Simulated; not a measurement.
A self-consistent single point of Na2S (Fm-3m, 3 atoms in the cell) with the unnamed code.

Level of theory: LDA (PW92), default PAW files made with PBE (plane waves; the unnamed code).

```yaml
crystal:
  lattice:
    - [0.00000, 3.24916, 3.24916]
    - [3.24916, 0.00000, 3.24916]
    - [3.24916, 3.24916, 0.00000]
  atoms:
    - { symbol: Na, position: [0.25000, 0.25000, 0.25000] }
    - { symbol: Na, position: [0.75000, 0.75000, 0.75000] }
    - { symbol: S, position: [0.00000, 0.00000, 0.00000] }
```

Reference input (self-consistent single point, DFT, PBE, plane waves, default PAW files): kpoints.mp_grid.grid = 5 5 5; hamiltonian.xc = pbe; hamiltonian.pseudopotentials = {kind: paw} (the program's default PAW files); scf.occupations.method = fixed. This run's input differs from it in these lines:

Unnamed-code input:
```diff
@@ -13,3 +13,3 @@
 hamiltonian:
-  xc: pbe
+  xc: lda
   pseudopotentials: { kind: paw }
```

Output (repeated stretches shortened):

```
SCF iter   1: F=—  HF=-3806.072974 eV  |F-HF|=—  |Δ(HF+E_count)|=         —  Δρ=7.33e-3  dr2=3.08e-2  ethr=1.77e-3  ⟨swp⟩=4.7  Hψ=681  notcnv=0  defer=14
all-band conjugate gradients solve this SCF's bands
preconditioner: auto → none
SCF iter   2: F=—  HF=-3806.055701 eV  |F-HF|=—  |Δ(HF+E_count)|=   1.73e-2  Δρ=2.01e-3  dr2=1.68e-3  ethr=1.28e-4  ⟨swp⟩=2.9  Hψ=382  notcnv=0  defer=18
SCF iter   3: F=—  HF=-3806.055080 eV  |F-HF|=—  |Δ(HF+E_count)|=   6.21e-4  Δρ=5.76e-4  dr2=1.82e-4  ethr=6.99e-6  ⟨swp⟩=3.0  Hψ=298  notcnv=0  defer=18
SCF iter   4: F=—  HF=-3806.055032 eV  |F-HF|=—  |Δ(HF+E_count)|=   4.80e-5  Δρ=1.53e-4  dr2=1.71e-5  ethr=7.59e-7  ⟨swp⟩=2.0  Hψ=185  notcnv=0
SCF iter   5: F=—  HF=-3806.055024 eV  |F-HF|=—  |Δ(HF+E_count)|=   7.94e-6  Δρ=1.68e-5  dr2=2.46e-7  ethr=7.14e-8  ⟨swp⟩=2.0  Hψ=200  notcnv=0
SCF iter   6: F=-3806.055024 eV  HF=-3806.055024 eV  |F-HF|=7.93e-8  |Δ(HF+E_count)|=   6.37e-9  Δρ=8.30e-6  dr2=9.70e-8  ethr=4.17e-10  ⟨swp⟩=6.1  Hψ=680  notcnv=0
SCF 1 converged in 6 iterations: F = -3806.055024 eV  dr2 = 9.70e-8
Free energy (F): -3806.055024 eV
Internal energy: -3806.055024 eV  (E = F + TS)
E sigma→0 (E₀):  -3806.055024 eV
Fermi energy:    1.899691 eV
--- Forces (eV/Å), atoms counted from 1 ---
  atom   1  Na    -0.00000000    -0.00000000    -0.00000000
   [... zero for the other atoms too ...]
--- Stress (GPa, compression-positive) ---
       -1.590269       0.000000      -0.000000
        0.000000      -1.590269       0.000000
       -0.000000       0.000000      -1.590269
  P = ⅓ Tr σ = -1.5903 GPa (-15.903 kbar)
  The stress holds the Pulay correction. Without it, at fixed plane waves, as pw.x and ABINIT print it: P = -1.5936 GPa
```

The run converged in 6 iterations. Against the reference run the pressure goes from 0.97 to -1.59 GPa and the gap on the mesh goes from 2.553 to 2.307 eV.

The starting cell comes from a database of computed structures (which also holds hypothetical and non-ambient phases and stackings), without a prior relaxation at this level. The unnamed code's pressure includes its estimate of the finite-basis (Pulay) stress.
